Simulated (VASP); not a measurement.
**GaN: band gap against strain**

GaN (zinc blende, F-43m, 11.776 Å³/atom and stress up to 0.24 GPa in the relaxed cell, cube axes along x, y and z) under an engineering shear γ in the xy plane. PBE in VASP (plane waves, PAW), 600 eV, 12×12×12 Γ-centred mesh, Gaussian smearing 0.05 eV; ions are relaxed, or left where forces stay under 0.02 eV/Å, within the symmetry of each cell. Gaps are the smallest on the run's k-mesh, which can miss an edge that lies off it, without spin-orbit coupling; in all rows the valence edge lies at Γ and the conduction edge at Γ.

Here s stands for strain and Eg for gap.

| strain (%) | gap (eV) |
|---|---|
| 0.00 | 1.540 |
| 0.50 | 1.524 |
| 1.00 | 1.507 |
| 1.50 | 1.489 |
| 3.00 | ? |

Problem. Fit Eg against s with a straight line, and predict the withheld value at s = 3.00.

Solution. Means: s 0.75000, Eg 1.5150. About the means, the sum of products is -0.042500 and the sum of squares of s is 1.2500; the slope is their ratio. Least squares gives Eg = 1.5405 - 0.03400·s. Residuals (row less fit): -0.0005, 0.0005, 0.0005, -0.0005; standard error 0.0007 (degrees of freedom: 2). Over these rows the gap moves by -3.40 ± 0.06 eV per unit strain. At the withheld row, Eg = 1.5405 - 0.03400 × 3.0 = 1.4385 eV. The calculation gives 1.429 eV, 0.0095 eV below the prediction (8.6 % of the range of Eg in the table). The row lies outside the fitted rows, so this is an extrapolation. From the scatter of the fitted rows alone, a prediction at this place has a standard error of 0.0016 eV, so the miss is 5.9 times that.

A polynomial of degree 2 through the 6 other runs of the series gives 1.429 there, so most of the miss is curvature that the fit leaves out. GaN is here a metastable form; wurtzite is the usual one. Rows are the converged runs of the series near zero and its far end, less any whose ions stayed unrelaxed beside relaxed ones; series whose fitted rows scatter by over a few per cent of the range, as at a crossing or softening among them, aren't shown in this form. Most that stay on the fit to the last digits aren't either.
